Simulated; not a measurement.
Starting geometry of a relaxation of a model of amorphous Ti₁₀Al₁₂O₃₈, as a machine-learned potential (CHGNet) left it. It is a model cell: composition and starting density were chosen by hand, and all elements were melted together.

```yaml
crystal:
  lattice:
    - [8.90912, 0.00000, 0.00000]
    - [0.00000, 8.90912, 0.00000]
    - [0.00000, 0.00000, 8.90912]
  atoms:
    - { symbol: Ti, position: [0.13547, 0.48712, 0.27287] }
    - { symbol: Ti, position: [0.69722, 0.55739, 0.94285] }
    - { symbol: Ti, position: [0.65918, 0.79015, 0.65187] }
    - { symbol: Ti, position: [0.52789, 0.85032, 0.35387] }
    - { symbol: Ti, position: [0.40080, 0.06329, 0.09095] }
    - { symbol: Ti, position: [0.44132, 0.24569, 0.71260] }
    - { symbol: Ti, position: [0.09513, 0.19052, 0.69474] }
    - { symbol: Ti, position: [0.30351, 0.84323, 0.81027] }
    - { symbol: Ti, position: [0.03564, 0.07426, 0.21103] }
    - { symbol: Ti, position: [0.96040, 0.55967, 0.64632] }
    - { symbol: Al, position: [0.00810, 0.73709, 0.01307] }
    - { symbol: Al, position: [0.86734, 0.26920, 0.40937] }
    - { symbol: Al, position: [0.39479, 0.43366, 0.10800] }
    - { symbol: Al, position: [0.93355, 0.77593, 0.33832] }
    - { symbol: Al, position: [0.25786, 0.96243, 0.47812] }
    - { symbol: Al, position: [0.32995, 0.58237, 0.52410] }
    - { symbol: Al, position: [0.64038, 0.46446, 0.49468] }
    - { symbol: Al, position: [0.20527, 0.50149, 0.85415] }
    - { symbol: Al, position: [0.95564, 0.93437, 0.60172] }
    - { symbol: Al, position: [0.77842, 0.11252, 0.82971] }
    - { symbol: Al, position: [0.73795, 0.90346, 0.09844] }
    - { symbol: Al, position: [0.69540, 0.25311, 0.14808] }
    - { symbol: O, position: [0.75382, 0.83103, 0.28597] }
    - { symbol: O, position: [0.37504, 0.01091, 0.32094] }
    - { symbol: O, position: [0.35595, 0.35541, 0.85691] }
    - { symbol: O, position: [0.97602, 0.15163, 0.84841] }
    - { symbol: O, position: [0.51725, 0.56379, 0.02921] }
    - { symbol: O, position: [0.51357, 0.80564, 0.78240] }
    - { symbol: O, position: [0.20058, 0.12238, 0.11375] }
    - { symbol: O, position: [0.20264, 0.47351, 0.05855] }
    - { symbol: O, position: [0.14649, 0.92254, 0.66609] }
    - { symbol: O, position: [0.60665, 0.94537, 0.51425] }
    - { symbol: O, position: [0.33987, 0.49108, 0.30629] }
    - { symbol: O, position: [0.83680, 0.13953, 0.25215] }
    - { symbol: O, position: [0.68639, 0.34769, 0.33745] }
    - { symbol: O, position: [0.53203, 0.89406, 0.13476] }
    - { symbol: O, position: [0.73713, 0.59248, 0.73133] }
    - { symbol: O, position: [0.90489, 0.74887, 0.53771] }
    - { symbol: O, position: [0.37852, 0.04201, 0.88316] }
    - { symbol: O, position: [0.80744, 0.93287, 0.73801] }
    - { symbol: O, position: [0.46012, 0.41469, 0.57463] }
    - { symbol: O, position: [0.95905, 0.92472, 0.09155] }
    - { symbol: O, position: [0.29142, 0.63406, 0.72497] }
    - { symbol: O, position: [0.59511, 0.65718, 0.47639] }
    - { symbol: O, position: [0.48816, 0.25427, 0.12759] }
    - { symbol: O, position: [0.77460, 0.39093, 0.02639] }
    - { symbol: O, position: [0.09794, 0.39160, 0.71019] }
    - { symbol: O, position: [0.06631, 0.93411, 0.37997] }
    - { symbol: O, position: [0.01522, 0.65382, 0.20535] }
    - { symbol: O, position: [0.64116, 0.21740, 0.73400] }
    - { symbol: O, position: [0.34364, 0.77786, 0.46204] }
    - { symbol: O, position: [0.79371, 0.73080, 0.00219] }
    - { symbol: O, position: [0.01690, 0.60994, 0.84896] }
    - { symbol: O, position: [0.70472, 0.08463, 0.01074] }
    - { symbol: O, position: [0.94495, 0.13530, 0.55193] }
    - { symbol: O, position: [0.04625, 0.30790, 0.31332] }
    - { symbol: O, position: [0.20428, 0.79477, 0.97459] }
    - { symbol: O, position: [0.84023, 0.42101, 0.54579] }
    - { symbol: O, position: [0.12151, 0.56351, 0.48022] }
    - { symbol: O, position: [0.28878, 0.14373, 0.59116] }
```

Computed with PBE, scalar-relativistic without spin-orbit coupling (plane waves to 420 eV, PAW). Sampling: the zone centre alone; Fermi-Dirac width 0.02 eV; no spin polarisation. The cell may change its volume, not its shape.

Bonds are counted up to Ti-Ti 3.12 Å, Ti-Al 2.89 Å, Ti-O 2.58 Å, Al-Al 2.66 Å, Al-O 2.26 Å, O-O 1.58 Å. Two cations that share two anions don't count as bonded, nor two that share one unless they lie closer than Ti-Ti 3.04 Å, Ti-Al 2.81 Å, Al-Al 2.59 Å.

Question: What does the relaxation do?

Answer: The energy falls by 11 meV/atom in 13 steps, and the largest force component goes from 0.59 to 0.017 eV/Å. The run converged. The volume changes by +0.5 %, to 710.9 Å³ (the energy change holds a step of up to some meV/atom where a fresh plane-wave basis is taken at the new cell). Stress components of up to 1.6 GPa stay. Mean coordination at one set of cut-offs (metal atoms count anions alone where O, N, F or Cl are present): Ti 5.20 to 5.20, Al 4.67 to 4.58, O 2.84 to 2.82.

Question: Which 6 atoms move most, and how (Å, apart from the cell's own change and a common shift)?

Answer: 
| atom | dx | dy | dz |
|---|---|---|---|
| O25 | -0.51 | -0.40 | -0.36 |
| O39 | -0.05 | -0.24 | 0.15 |
| Ti6 | 0.01 | 0.05 | -0.27 |
| Ti7 | 0.17 | 0.07 | 0.20 |
| O47 | -0.25 | 0.04 | -0.10 |
| O27 | -0.01 | -0.16 | -0.18 |
